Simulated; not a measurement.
Band offset of GaN/Al0.5Ga0.5N (10-10) on GaN by the potential line-up, from a (10-10) superlattice of 4 layers of GaN and 6 of Al0.5Ga0.5N (both in the wurtzite type), in-plane lattice that of GaN; the cell holds Ga28N40Al12 (the alloy is one fixed pattern in a 16-atom cell, repeated, and so ordered). Offsets are the edge of Al0.5Ga0.5N less that of GaN.

Values marked by level come from PBE (plane waves to 420 eV, PAW); HSE06 (plane waves to 420 eV, PAW). Geometries and values that name no level are of the first. No spin–orbit coupling; PBE gaps are too small against experiment. Its k-point mesh 4×5×1, Fermi–Dirac width 0.01 eV. HSE06 ran on meshes of its own (6×4×4, 3×3×3); its edges and gaps are taken over the mesh and over extra points off it, mostly where PBE has its edges.

```csv
quantity (eV),GaN,Al0.5Ga0.5N
valence edge over the bulk's mean potential (HSE06),3.312,2.816
conduction edge over the same (HSE06),6.249,6.659
```

In the superlattice the mean electrostatic potential energy in Al0.5Ga0.5N lies +0.135 eV against that in GaN (PBE).

### Question
Work out the offsets and the type of alignment.

### Answer
Valence: 2.816 − (3.312) + (+0.135) = -0.361 eV. Conduction: 6.659 − (6.249) + (+0.135) = +0.545 eV. The junction is type I (straddling).
